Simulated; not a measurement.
The slab is alpha-Al2O3(0001), fully hydroxylated, (sqrt3 x sqrt3)R30 cell, 3 oxygen layers, lowest OH layer fixed; cell 8.3 x 8.3 Å at 120°; about 4 Å thick over the host's atoms, 18 atoms held. These are PBE-D3(BJ) (plane waves to 420 eV, PAW) values and carry that method's errors. Sampling: 1x1x1 k points. The slab states were run without spin polarisation. No spin-orbit coupling. No Hubbard U. A thicker slab, a larger cell or a denser mesh can move such energies by a tenth of an eV or more. Energies are static: no zero-point or thermal part. Each state was relaxed from one prepared geometry.

End state of this step: H2O attacks the fragment of TaF5 (twice exchanged) and HF forms. Atoms near the product:

```csv
atom,x (Å),y (Å),z (Å)
O(1),-1.848,2.787,6.303
O(3),-3.867,4.234,6.331
O(4),0.881,4.160,6.139
O(6),-1.601,5.438,6.116
O(8),0.744,6.934,6.124
Al(11),-0.010,5.510,5.284
H(52),1.178,4.297,7.051
H(53),-1.380,8.568,7.082
H(54),-1.504,5.362,7.077
H(56),0.704,7.063,7.085
Ta(a0),-3.258,2.961,7.628
F(a1),-0.454,5.500,8.715
F(a3),-2.524,1.416,8.535
F(a4),-4.981,2.755,8.449
O(c0),-2.543,4.183,9.003
H(c1),-1.249,4.978,8.957
H(c2),-2.807,4.069,9.929
```

Problem. What energy does it take to move HF into the gas, one a cell, with the surface relaxed behind it, and what are its closest contacts before it leaves?

Solution. 0.37 eV. Its closest contacts to the rest of the cell: H(c1)...O(c0) 1.52 Å, H(c1)...H(54) 1.94 Å, F(a1)...H(54) 1.95 Å.

Here TaF5 is the monomer.
